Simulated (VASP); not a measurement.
**Sr: stress against strain**

Sr (fcc, Fm-3m, 54.500 Å³/atom and stress up to 0.01 GPa in the relaxed cell, cube axes along x, y and z) under an equal strain ε along x and y, with z held. PBE in VASP (plane waves, PAW), 480 eV, 12×12×12 Γ-centred mesh, Gaussian smearing 0.05 eV. Stress is positive for a compressed cell.

Here s stands for strain and y for stress xx.

```csv
strain (%),stress xx (GPa)
-3.00,?
-1.50,0.40
-1.00,0.26
-0.50,0.12
0.00,0.00
0.50,-0.12
1.00,-0.24
1.50,-0.34
```

### Question
Fit y against s with a straight line, and predict the withheld value at s = -3.00.

### Answer
Means: s 0, y 0.011. About the means, the sum of products is -1.7300 and the sum of squares of s is 7.0000; the slope is their ratio. Least squares gives y = 0.011 - 0.2471·s. Residuals (row less fit): 0.018, 0.002, -0.015, -0.011, -0.007, -0.004, 0.020; standard error 0.015 (degrees of freedom: 5). The slope gives the elastic constants C11 + C12 = about 25 GPa. At the withheld row, y = 0.011 - 0.2471 × (-3.0) = 0.752 GPa. The calculation gives 0.86 GPa, 0.108 GPa above the prediction (9.0 % of the range of y with the withheld value included). The row lies outside the fitted rows, so this is an extrapolation. From the scatter of the fitted rows alone, a prediction at this place has a standard error of 0.023 GPa, so the miss is 4.7 times that.

A polynomial of degree 2 through the 12 other runs of the series gives 0.85 there, so most of the miss is curvature that the fit leaves out. In a metal these values are sensitive to mesh and smearing; energies are taken to zero smearing, stresses follow the free energy. Rows are the converged runs of the series near zero and its far end, less any whose ions stayed unrelaxed beside relaxed ones; series whose fitted rows scatter by over a few per cent of the range, as at a crossing or softening among them, aren't shown in this form. Most that stay on the fit to the last digits aren't either.
